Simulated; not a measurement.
## Response to strain in Co

The parent structure is Co in the hcp (Mg type) structure (space group P6_3/mmc, No. 194; ferromagnetic; relaxed with 0.1 eV smearing).

```yaml
crystal:
  lattice:
    - [2.45612, 0.00000, 0.00000]
    - [-1.22806, 2.12706, 0.00000]
    - [0.00000, 0.00000, 3.97170]
  atoms:
    - { symbol: Co, position: [0.66667, 0.33333, 0.25000] }
    - { symbol: Co, position: [0.33333, 0.66667, 0.75000] }
```

Cartesian axes are those of the cell as printed.

Strains are applied to the cell and any free atomic positions relax.

All numbers come from PBEsol, no spin-orbit coupling, earlier PAW set.

Candidates:
(a) uniaxial strain ε_yy = −0.65 %
(b) strain tensor (xx, yy, zz, yz, xz, xy) = (+0.44, −0.77, +0.53, +1.47, −0.74, −0.60) %
(c) isotropic strain −1.23 %
(d) uniaxial strain ε_yy = +5.80 %

Notes on the quantities. energy relative to the base: free energy F.

Order them by energy relative to the base, lowest first.

(a) uniaxial strain ε_yy = −0.65 % (+0.6 meV/atom), (b) strain tensor (xx, yy, zz, yz, xz, xy) = (+0.44, −0.77, +0.53, +1.47, −0.74, −0.60) % (+5.1 meV/atom), (c) isotropic strain −1.23 % (+11 meV/atom), (d) uniaxial strain ε_yy = +5.80 % (+39 meV/atom)

The magnetic state is the one reached from the starting moments; the real material's order can differ, and small cells can't hold many antiferromagnetic ones. No phonon test of stability was made. The base started in P-3m1 and relaxed to P6_3/mmc at this level.
